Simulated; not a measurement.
Al4C3 (space group R-3m, No. 166)

```
CELL_PARAMETERS angstrom
      1.66907     0.96364     8.32665
     -1.66907     0.96364     8.32665
      0.00000    -1.92727     8.32665
ATOMIC_POSITIONS crystal
  Al 0.87007 0.87007 0.87007
  Al 0.12993 0.12993 0.12993
  Al 0.70652 0.70652 0.70652
  Al 0.29348 0.29348 0.29348
  C  0.78334 0.78334 0.78334
  C  0.21666 0.21666 0.21666
  C  0.00000 0.00000 0.00000
```

Computed with PBEsol, without spin-orbit coupling. Settings: 11×11×11 k-points, 0.05 eV Fermi–Dirac smearing.

```yaml
volume_per_atom: 11.48 Å³
density: 2.97 g/cm³
band_gap: 1.25 eV, indirect, Γ → L
Lowest conduction-band minima above the VBM: L (1/2, 0, 0) 1.25 eV; F (1/2, 0, 1/2) 1.36 eV; S₀ (0.338, -0.338, 0) 2.20 eV; S₀ (-0.338, 0, 0.338) 2.20 eV
total_energy: -405.561 eV/atom (σ→0; compares only within this code and set-up)
```

No phonon test of stability was made.
